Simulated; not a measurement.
# A computed series for Si: response to strain

The parent structure is Si (space group Ia-3, No. 206).

```xyz
8
Lattice="-3.3293 3.3293 3.3293 3.3293 -3.3293 3.3293 3.3293 3.3293 -3.3293" Properties=species:S:1:pos:R:3 pbc="T T T"
Si     0.6757     0.6757     0.6757
Si    -0.6757     2.6536     0.6757
Si     0.6757    -0.6757     2.6536
Si     2.6536     0.6757    -0.6757
Si     2.6536     2.6536     2.6536
Si     0.6757     4.0050    -0.6757
Si    -0.6757     0.6757     4.0050
Si     4.0050    -0.6757     0.6757
```

Cartesian axes are those of the cell as printed.

Strains are applied to the cell and any free atomic positions relax; under biaxial strain the out-of-plane vector relaxes too.

Computed with PBE, PAW, 420 eV (spin-orbit coupling left out).

Candidates:
(a) isotropic strain +1.47 %
(b) uniaxial strain ε_yy = +5.29 %
(c) biaxial strain +3.87 %, plane normal [001], relaxed out of plane
(d) isotropic strain −2.30 %

Notes on the quantities. energy relative to the base: free energy F.

Order them by energy relative to the base, highest first.

(c) biaxial strain +3.87 %, plane normal [001], relaxed out of plane (+31 meV/atom), (b) uniaxial strain ε_yy = +5.29 % (+26 meV/atom), (d) isotropic strain −2.30 % (+25 meV/atom), (a) isotropic strain +1.47 % (+8.9 meV/atom)

No phonon test of stability was made. This is not the structure that Si has at room temperature and ambient pressure.
